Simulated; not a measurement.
# What biaxial strain +2.50 %, plane normal [111], relaxed out of plane does to PbSe

Base system: PbSe in the rock salt structure (space group Fm-3m, No. 225; a = 6.218 Å). Axes: x, y, z lie along the cube axes.

Perturbation: biaxial strain +2.50 %, plane normal [111], relaxed out of plane (Cartesian); in-plane vectors clamped, the third vector and the atoms free.

Calculations: PBE, PAW, 420 eV (no spin-orbit coupling). Γ-centred 9×9×9 mesh, Fermi–Dirac width 0.05 eV.

The volume per atom increases by 0.717 Å³, from 30.05 Å³ to 30.76 Å³ and the space group becomes R-3m (No. 166) (base: Fm-3m (No. 225)). The shortest interatomic distance increases by 0.026 Å, from 3.109 Å to 3.135 Å and the energy goes up by 7.8 meV/atom. The pressure (mean of the normal stresses, compression positive) shrinks by 1.08 GPa (-0.01 GPa → -1.09 GPa) and the band gap falls by 0.205 eV (0.43 eV → 0.23 eV). The gap character comes out as indirect, L → T and the electron mass goes from 0.15 mₑ along k, 0.12 mₑ across (at L) to 0.20 mₑ along k, 0.12 mₑ across (at L). The valley order (the lowest conduction-band minima on the path, energy above the VBM, named in the base's zone) goes from L along ⟨111⟩ 0.43 eV; a point along ⟨110⟩, about 0.6 Å⁻¹ from Γ 1.22 eV to L along [111] 0.23 eV; L along [1-11] 0.48 eV; a point along [01-1], about 0.6 Å⁻¹ from Γ 1.32 eV and the out-of-plane strain is -2.55 %. The ratio −ε⊥/ε∥ is 1.02.

Final structure (turned so that z lies along the plane normal):

```
PbSe
1.0
    4.50655     0.00000     0.00000
    2.25328     3.90279     0.00000
    2.25328    -1.30093     3.49837
Pb Se
1 1
Direct
  0.00000   0.00000   0.00000
  0.00000   0.50000   0.50000
```

With Pb present, leaving out spin-orbit coupling can change the band edges. Masses are band curvatures over ±0.01 Å⁻¹ around the edge. Along k means along the line from Γ to the band edge. Stability against distortions was not tested. The zero or small gap of PbSe under biaxial strain +2.50 %, plane normal [111], relaxed out of plane can change with the level of theory. Labels are those of the standard path for the cell's own space group.
